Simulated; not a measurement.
A 16-atom cell of (Ru,Co) started in the hexagonal close-packed structure, site fractions Ru 0.750, Co 0.250, short-range order -0.06 among the nearest mixed sites of the first mixed sublattice (0 is random, a negative value favours unlike neighbours), space group P1 at the end. The mixed sublattice has 16 sites.

The mixing enthalpy is taken against the end members in the hexagonal close-packed type, relaxed in the same cell and mesh.

Calculation: PBE (plane waves to 420 eV, PAW). No spin–orbit coupling. Its k-point mesh 6×6×6, Fermi–Dirac width 0.05 eV. The Co end member is ferromagnetic (1.69 μB on each atom), Ru was run without spin, and the alloy, started with moments on Co, keeps only 2.7 μB per cell.

```csv
cell,energy at zero smearing (eV)
Ru,-94059.011
Co,-82018.426
CoRu3,-91047.610
```

Question: Work out the mixing enthalpy per mixed site and the interaction parameter Ω of a regular solution.

Answer: With x = 4/16 of the second end member, ΔH = [-91047.610 − 12/16 × (-94059.011) − 4/16 × (-82018.426)] / 16 = 78.4 meV against the separate end members. Ω = ΔH / x(1 − x) = 418 meV, which puts the top of the miscibility gap of this model at Ω / 2k = 2430 K. That isn't a prediction for the real alloy, in which Co and Ru form a continuous hexagonal close-packed solid solution: ΔH here includes the loss of most of cobalt's magnetism, so an Ω from this one composition needn't hold at others.
